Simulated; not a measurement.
BeF₂ (P3₁21, No. 152), treated with PBE-D3(BJ) (PAW).

Numerical settings: plane-wave cutoff 520 eV, scalar-relativistic PAW data made under PBE.

Computed at the level's own relaxed cell.

Question: Estimate the equilibrium volume per atom, equilibrium lattice constant a and lattice parameter c that the calculation returns.

Answer: 
- equilibrium volume per atom: 11.20 Å³/atom
- equilibrium lattice constant a: 4.734 Å
- lattice parameter c: 5.191 Å

Note: the bulk modulus comes from volumes at which shape and atoms were relaxed.

Static lattice: no zero-point or thermal effects.

It cost roughly 22 core-minutes of CPU time.
